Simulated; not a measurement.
How the bulk modulus of zinc-blende InN (metastable phase) moves with the method

No measured value is used here.

```json
[
 {"level (code)": "LDA", "value (GPa)": "146", "cell (Å³/atom)": "15.07"},
 {"level (code)": "PBE", "value (GPa)": "122", "cell (Å³/atom)": "16.09"},
 {"level (code)": "r²SCAN+SOC", "value (GPa)": "140", "cell (Å³/atom)": "15.61"},
 {"level (code)": "r²SCANh", "value (GPa)": "146", "cell (Å³/atom)": "15.46"},
 {"level (code)": "Hartree–Fock", "value (GPa)": "163", "cell (Å³/atom)": "15.53"}
]
```

Each level is taken at its own relaxed cell. Cutoffs and k meshes differ between the levels. The program's density-functional and Hartree–Fock values are scalar-relativistic unless marked +SOC, with PAW data made under PBE.

The program is a first-principles code.
